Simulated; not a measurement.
PbTe: response to strain

Consider PbTe in the rock salt structure (space group Fm-3m, No. 225).

```
CELL_PARAMETERS angstrom
      0.00000     3.18980     3.18980
      3.18980     0.00000     3.18980
      3.18980     3.18980     0.00000
ATOMIC_POSITIONS crystal
  Te 0.50000 0.50000 0.50000
  Pb 0.00000 0.00000 0.00000
```

Strains are applied to the cell and any free atomic positions relax.

Computed with LDA (PAW, scalar-relativistic without spin-orbit coupling).

Candidates:
(a) isotropic strain −0.50 %
(b) isotropic strain −2.50 %
(c) isotropic strain −1.50 %
(d) isotropic strain +1.00 %

Notes on the quantities. energy relative to the base: free energy F.

Task: Order them by energy relative to the base, lowest first.

Result: (a) isotropic strain −0.50 % (+1.1 meV/atom), (d) isotropic strain +1.00 % (+4.3 meV/atom), (c) isotropic strain −1.50 % (+11 meV/atom), (b) isotropic strain −2.50 % (+30 meV/atom)

No phonon test of stability was made.
